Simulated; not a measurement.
Base system: HfO$_{2}$ in the fluorite structure (space group Fm-3m, No. 225; a = 5.098 Å).

Structures relaxed with PBE/PAW, without spin-orbit coupling.

Base:

Simulated powder pattern, Mo Kα, λ = 0.71073 Å (kinematic, ideal powder, no thermal factors, no anomalous dispersion; the 14 strongest lines at most, above 2 %, up to 2θ = 40°):

```
2θ (°)  I/Imax (%)    hkl
------  ----------  -----
13.87          100  (111)
16.03           35  (200)
22.74           57  (220)
26.74           54  (311)
27.95           12  (222)
32.38          9.6  (400)
35.38           23  (331)
36.33           16  (420)
39.94           19  (422)
```

It is then changed as follows: every lattice vector is shortened by 1.00 %; the atoms relax in the strained cell.

### Question
Where do the lines fall after the change?

### Answer

Simulated powder pattern, Mo Kα, λ = 0.71073 Å (kinematic, ideal powder, no thermal factors, no anomalous dispersion; the 14 strongest lines at most, above 2 %, up to 2θ = 40°):

| 2θ (°) | d (Å) | I/Imax (%) | hkl |
|---|---|---|---|
| 14.01 | 2.914 | 100 | (111) |
| 16.19 | 2.523 | 35 | (200) |
| 22.98 | 1.784 | 57 | (220) |
| 27.01 | 1.522 | 53 | (311) |
| 28.24 | 1.457 | 12 | (222) |
| 32.72 | 1.262 | 9.5 | (400) |
| 35.75 | 1.158 | 22 | (331) |
| 36.71 | 1.128 | 16 | (420) |

The indices refer to the base's conventional cell; one index is shown for lines that coincide.

Stability against distortions was not tested. This is not the structure that HfO2 has at room temperature and ambient pressure.
